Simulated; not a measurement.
```yaml
crystal:
  lattice:
    - [4.19298, 0.00000, 0.00000]
    - [-2.09649, 3.63123, 0.00000]
    - [0.00000, 0.00000, 13.67619]
  atoms:
    - { symbol: Cd, position: [0.00000, 0.00000, 0.99999] }
    - { symbol: S, position: [0.00000, 0.00000, 0.18774] }
    - { symbol: Cd, position: [0.66667, 0.33333, 0.24976] }
    - { symbol: S, position: [0.66667, 0.33333, 0.43751] }
    - { symbol: Cd, position: [0.33333, 0.66667, 0.49999] }
    - { symbol: S, position: [0.33333, 0.66667, 0.68774] }
    - { symbol: Cd, position: [0.66667, 0.33333, 0.74976] }
    - { symbol: S, position: [0.66667, 0.33333, 0.93751] }
```

Levels used, each named beside its values: PBE (plane waves to 420 eV, PAW); HSE06 (plane waves to 420 eV, PAW). Geometries and values that name no level are of the first. Scalar-relativistic, without spin–orbit coupling; PBE gaps are too small against experiment. Its k-point mesh 9×9×3, Fermi–Dirac width 0.01 eV. HSE06 ran on meshes of its own (6×6×2); its edges and gaps are taken over the mesh and over extra points off it, mostly where PBE has its edges.

Problem. Which polytype is this, and how does it compare with the cubic form?

Solution. CdS 4H (hchc), stacking ACBC, hexagonality 50 %, space group P6_3mc (a stacking that need not occur in nature); -0.6 meV/atom against 3C, layer spacing over a = 0.8154 (ideal 0.8165), PBE gap 1.07 eV, HSE06 gap 2.08 eV.
